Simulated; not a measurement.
```
CELL_PARAMETERS angstrom
      0.00000     6.50002     6.50002
      6.50002     0.00000     6.50002
      6.50002     6.50002     0.00000
ATOMIC_POSITIONS crystal
  Cd 0.00244 0.00244 0.99756
  Be 0.00000 0.00000 0.50000
  Cd 0.00244 0.49756 0.99756
  Cd 0.00244 0.49756 0.50244
  Cd 0.49756 0.00244 0.99756
  Cd 0.49756 0.00244 0.50244
  Cd 0.50000 0.50000 0.00000
  Cd 0.49756 0.49756 0.50244
  Te 0.11394 0.11394 0.15817
  Te 0.11394 0.11394 0.61394
  Te 0.12450 0.62517 0.12517
  Te 0.11394 0.65817 0.61394
  Te 0.62517 0.12450 0.12517
  Te 0.65817 0.11394 0.61394
  Te 0.62517 0.62517 0.12517
  Te 0.62517 0.62517 0.62450
```

The mixing enthalpy is taken against the end members in the zinc blende type, relaxed in the same cell and mesh.

These are PBE (plane waves to 420 eV, PAW) values and carry that method's errors. Scalar-relativistic, without spin–orbit coupling; with elements this heavy it can move edges by tenths of an eV. Its k-point mesh 4×4×4, Fermi–Dirac width 0.01 eV.

Give the composition and order of this alloy cell, and its volume, bond lengths, mixing enthalpy and gap.

A 16-atom cell of (Cd,Be)Te started in the zinc blende structure, site fractions Cd 0.875, Be 0.125, short-range order -0.14 among the nearest mixed sites of the first mixed sublattice (0 is random, a negative value favours unlike neighbours), space group F-43m at the end, an ordered arrangement that its symmetry holds.
* **volume per atom**: 34.33 Å³
* **Cd–Te bonds (within 1.22 times the sum of covalent radii)**: 2.855 Å on average, from 2.818 to 2.891 (28)
* **Be–Te bonds (within 1.22 times the sum of covalent radii)**: 2.566 Å on average, from 2.566 to 2.566 (4)
* **mixing enthalpy per site of the mixed sublattice**: 61 meV
* **departure of the mean lattice parameter from Vegard's line**: under 0.15 %, inside the noise of the relaxations
* **PBE gap over the mesh and listed points off it**: 0.79 eV
